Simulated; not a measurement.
## FeB4: pressure series

Base system: FeB₄ (space group Pnnm, No. 58; a = 4.465 Å, b = 5.261 Å, c = 2.989 Å; non-magnetic).

Cell and atoms are relaxed at each pressure.

All numbers come from plane-wave PAW DFT at the PBEsol level (unnamed code 420 eV), no spin-orbit coupling.

```tsv
pressure (GPa)	volume per atom (Å³/atom)
-2	7.071
0	7.020
0.3	7.013
0.7	7.003
1.5	6.984
3	6.948
5	?
7.5	6.845
10	6.791
```

Q: Fit the third-order Birch–Murnaghan form P(V) = (3B₀/2)[(V₀/V)^(7/3) − (V₀/V)^(5/3)]·[1 + (3/4)(B₀′ − 4)((V₀/V)^(2/3) − 1)] (squares taken in P) to the rows shown and predict the withheld row.

A: Least squares on the printed values gives V₀ = 7.020 Å³/atom, B₀ = 283 GPa, B₀′ = 3.7; this predicts 6.901 Å³/atom, and the run gives 6.901 Å³/atom, in agreement.

The k-mesh was thinned below the usual density for a cell of low symmetry. Load acts through the strain it causes; cell and atoms are relaxed under it. Whether these cells are dynamically stable was not tested. Competing high-pressure phases were not computed. Seeded moments were not kept for the base. The final runs are not spin-polarised.
